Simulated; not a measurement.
# By hand: formation energy of W3N (A15 (Cr3Si type), Pm-3n) from the elements

We look at the formation energy of W3N (A15 (Cr3Si type), Pm-3n) from the elements. Reaction: 3 W (bcc) + 1/2 N2 (gas) → W3N (A15 (Cr3Si type)). Negative: the products are lower in energy. The value is per atom of the solid.

W3N (A15 (Cr3Si type), Pm-3n), 8 atoms in the cell; this is a structure built by hand that this text hasn't matched to a measured one; spin state with PBE: run without spin. Conventional cell: a = b = c = 4.8389 Å, α = β = γ = 90.00°.

The program with PAW potentials; structures come from PBE relaxations, nuclei static, no net charge. The program runs with its default PAW set. A dispersion term (D3(BJ), or D4 for r2SCAN) was computed beside these levels and is taken off wherever the name lacks it. Spin-orbit coupling is left out. No Hubbard U is applied.

Total energies of the cells in eV, at zero smearing width. They compare only within one column; the weights balance every element.

```json
[
 {"cell": "W3N (A15 (Cr3Si type))", "atoms": "8", "weight": "+1", "PBE": "-63066.64845"},
 {"cell": "W (bcc)", "atoms": "1", "weight": "−6", "PBE": "-10384.82305"},
 {"cell": "N2 (gas)", "atoms": "2", "weight": "−1", "PBE": "-768.02626"}
]
```

PBE: (-63066.64845) − 6 × (-10384.82305) − (-768.02626) = 10.316 eV; dividing by 8 atoms gives 1.29 eV/atom.

What follows from the PBE value: A formula unit of W3N has 4 atoms, so it forms with 1.2895 × 4 = 5.158 eV, or 497.7 kJ/mol at 96.485 kJ/mol per eV.
